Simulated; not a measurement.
# BN (P6₃/mmc, No. 194, 4 atoms in the cell; start mp-629015): lattice constant a by level of theory

No measured value is used here.

| level (code) | value (Å) |
|---|---|
| PBE | 2.512 |
| PBEsol | … |
| r²SCAN | 2.500 |
| HSE06 | 2.495 |

### Question
Fill in the missing entries.

### Answer

- PBEsol, value (Å): 2.504

PBE, PBEsol, r²SCAN, HSE06: the relaxation could not lower the start's symmetry, so the cell can be a saddle point above a distorted one. K meshes differ between the levels. The program's density-functional and Hartree–Fock values are scalar-relativistic unless marked +SOC, with PAW data made under PBE.

A start named mp-… is a Materials Project structure, which need not be a measured phase.
